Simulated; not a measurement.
**H interstitial (Al3Sc (Pm-3m) host)**

Calculation: PBE, PAW (plane waves to 420 eV). Cell and caveats: 32-site cell; 5×5×5 Γ-centred k-points; start: void with 6Al nearest; energies good to tenths of an eV; the relaxation kept the symmetry of the starting site; relaxed from one start, so a lower configuration may exist.

Neighbours after relaxation, in Å: of the H atom: Al 2.03, Al 2.03, Al 2.03, Al 2.03, Al 2.03, Al 2.03.

Formation energies E_f are those of the neutral cell. Chemical conditions: Al-rich (Δμ(H) = -0.003 eV, bounded by AlH3 (R-3c); only phases computed here count, gases as isolated molecules at 0 K). Reference phases: H: H2 molecule in a box.

The name describes the start; the neighbours show where the atoms ended.

```
charge         moment (μB)  point group  largest move off a lattice site (Å)  E_f, Al-rich (eV)
------  ------------------  -----------  -----------------------------------  -----------------
0       not spin-polarised           Oh                                 0.02               0.95
```

Point groups are those of the whole cell at tolerances of 0.03 and 0.1 Å ("near" where only the looser one holds); none is given for unsettled states.
